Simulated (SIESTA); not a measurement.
Band structure of Cl (P1, 4 atoms in the cell).

```xyz
4
Lattice="2.2400 -3.1200 0.0000 2.2400 3.1200 0.0000 0.0000 0.0000 8.2600" Properties=species:S:1:pos:R:3 pbc="T T T"
Cl     3.9563     0.0031     7.3626
Cl     2.7792     0.0069     3.3188
Cl     1.6880     0.0119     5.0206
Cl     0.5365    -0.0219     0.8181
```

Computed with GGA PBE, numerical atomic orbitals TZP, PseudoDojo PBE standard norm-conserving potentials (rewritten from UPF to PSML) (SIESTA).

Settings: XC.functional = GGA; XC.authors = PBE; potentials = PseudoDojo PBE standard; PAO.BasisSize = TZP; PAO.EnergyShift = 0.01 Ry; MeshCutoff = 400 Ry; kgrid.MonkhorstPack = 5 5 2; OccupationFunction = FD; ElectronicTemperature = 116.05 K; MaxSCFIterations = 150; SCF.Mixer.Method = Broyden; SCF.Mixer.Weight = 0.2; SCF.Mixer.History = 8; SCF.DM.Tolerance = 1.0E-04.

The starting cell has typed, rounded lattice constants, without a prior relaxation at this level. Its atoms were displaced at random from the sites of space group no. 64. Values carry the incompleteness of an atom-centred basis.

Task: Predict the gap along the standard path and the places of the band edges.

Result: The gap along the path is 2.46 eV, direct at Γ to within 0.01 eV. Another conduction valley lies within 0.1 eV, so the order of the valleys is not sure.

Levels in eV from the top of the valence band on the path, bands 11 to 15:
```
point     11     12     13     14    15
-----  -----  -----  -----  -----  ----
Γ      -0.64  -0.25  -0.06   0.00  2.46
X      -0.84  -0.70  -0.21  -0.01  2.62
S      -0.56  -0.52  -0.16  -0.12  2.82
R      -0.44  -0.39  -0.03   0.00  2.67
A      -0.44  -0.44  -0.36  -0.34  2.64
Z      -0.60  -0.50  -0.03  -0.02  2.74
Y      -0.98  -0.87  -0.27  -0.01  2.51
X1     -0.84  -0.70  -0.21  -0.01  2.62
A1     -0.44  -0.44  -0.36  -0.34  2.64
T      -0.69  -0.59  -0.51  -0.40  2.60
```

Higher empty bands are left out: an atom-centred basis made for the valence describes them poorly.
